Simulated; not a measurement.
# How the smallest direct gap on the k points sampled of ZrO2 (P4₂/nmc, No. 137; high-temperature phase) moves with the method

No measured gap is used here.

```tsv
level (code)	value (eV)	cell (Å³/atom)
LDA	4.02	11.16
BLYP	4.17	11.16
PBE	4.13	11.16
PBE-D3(BJ)	4.16	11.29
r²SCAN	___	11.16
r²SCAN-D4	___	11.22
HSE06+SOC	5.76	11.16
PBE0	___	11.16
Hartree–Fock	14.76	11.16
```

Problem. Complete the blanks.

Solution. 
- r²SCAN, value (eV): 4.68
- r²SCAN-D4, value (eV): 4.72
- PBE0, value (eV): 6.53

At these levels the smallest gap is indirect and lower: LDA 3.91, BLYP 4.06, PBE 4.01, PBE-D3(BJ) 4.05, r²SCAN 4.56, r²SCAN-D4 4.61, HSE06+SOC 5.67, PBE0 6.43, Hartree–Fock 14.64 eV. Computed values are for a static lattice. Spin–orbit coupling is included only where a level's name says +SOC; with heavier elements it mostly lowers gaps and can invert bands.  BLYP: the published cell lies under more than 10 GPa at this level, which favours a larger cell; r²SCAN puts the same cell under only 1.4 GPa. Values are at the measured cell; PBE-D3(BJ) at the level's own relaxed cell; r²SCAN-D4 at the level's own relaxed cell. Cutoffs and k meshes differ between the levels. The program's density-functional and Hartree–Fock values are scalar-relativistic unless marked +SOC, with PAW data made under PBE.
